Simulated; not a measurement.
```yaml
crystal:
  lattice:
    - [-0.00301, 6.40491, 6.41283]
    - [6.40376, -0.00250, 6.41232]
    - [6.40621, 6.40684, -0.00493]
  atoms:
    - { symbol: Cd, position: [0.99027, 0.01000, 0.00781] }
    - { symbol: Cd, position: [0.99029, 0.00994, 0.49129] }
    - { symbol: Cd, position: [0.00495, 0.48501, 0.00551] }
    - { symbol: Cd, position: [0.98532, 0.50488, 0.50501] }
    - { symbol: Cd, position: [0.49746, 0.01203, 0.99468] }
    - { symbol: Cd, position: [0.51248, 0.99787, 0.49452] }
    - { symbol: Cd, position: [0.51067, 0.48992, 0.99125] }
    - { symbol: Cd, position: [0.50992, 0.49033, 0.50847] }
    - { symbol: Se, position: [0.12702, 0.12248, 0.12519] }
    - { symbol: Te, position: [0.12645, 0.12406, 0.62466] }
    - { symbol: Te, position: [0.12664, 0.62596, 0.12412] }
    - { symbol: Te, position: [0.12599, 0.62600, 0.62454] }
    - { symbol: Se, position: [0.62463, 0.12432, 0.12517] }
    - { symbol: Se, position: [0.62458, 0.12459, 0.62538] }
    - { symbol: Te, position: [0.62413, 0.62605, 0.12524] }
    - { symbol: Se, position: [0.62284, 0.62724, 0.62517] }
```

The mixing enthalpy is taken against the end members in the zinc blende type (which need not be the stable form of CdSe), relaxed in the same cell and mesh.

Levels used, each named beside its values: PBE (plane waves to 420 eV, PAW); PBE with spin-orbit coupling (plane waves to 420 eV, PAW). Geometries and values that name no level are of the first. Values not marked SOC have no spin–orbit coupling. Its k-point mesh 4×4×4, Fermi–Dirac width 0.01 eV.

**Question.** Give the composition and order of this alloy cell, and its volume, bond lengths, mixing enthalpy and gap.

**Answer.** A 16-atom cell of Cd(Se,Te) started in the zinc blende structure, site fractions Se 0.500, Te 0.500, short-range order -0.17 among the nearest mixed sites of the first mixed sublattice (0 is random, a negative value favours unlike neighbours), space group P1 at the end.
volume per atom: 32.91 Å³
Cd–Se bonds (within 1.22 times the sum of covalent radii): 2.718 Å on average, from 2.683 to 2.745 (16)
Cd–Te bonds (within 1.22 times the sum of covalent radii): 2.836 Å on average, from 2.821 to 2.857 (16)
mixing enthalpy per site of the mixed sublattice: 31 meV
departure of the mean lattice parameter from Vegard's line: under 0.15 %, inside the noise of the relaxations
PBE gap over the mesh and listed points off it: 0.28 eV
PBE+SOC gap over the mesh and listed points off it: 0.07 eV
gap bowing from this cell (PBE): 1.0 eV
